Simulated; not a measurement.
Consider the following.

```xyz
8
Lattice="3.2807 0.0000 0.0000 -1.6404 2.8412 0.0000 0.0000 0.0000 14.2583" Properties=species:S:1:pos:R:3 pbc="T T T"
Ti     0.0000     1.8941     1.0899
Ti     1.6404     0.9471    13.1684
Ti     1.6404     0.9471     8.2190
Ti     0.0000     1.8941     6.0393
Sn     0.0000     1.8941    10.6937
Sn     1.6404     0.9471     3.5646
C      0.0000     0.0000     0.0000
C      0.0000     0.0000     7.1291
```

No spin polarisation.

Level of theory: PBEsol (plane waves to 420 eV, PAW, without spin-orbit coupling). Γ-centred 17×17×4 mesh, Fermi–Dirac width 0.05 eV.

**Question.** Estimate the pressure (mean of the normal stresses, compression positive).

**Answer.** -14.2 GPa.

**Question.** What band gap does the calculation give?

**Answer.** Zero.

The cells carry an imposed strain or load. No phonon test of stability was made. All final runs are without spin polarisation. The cell was made from Ti$_{2}$SnC (space group P6_3/mmc, No. 194; a cell from a computed database, its experimental status unchecked) by this change: isotropic strain +4.54 %.

The program is a code for electronic structure.
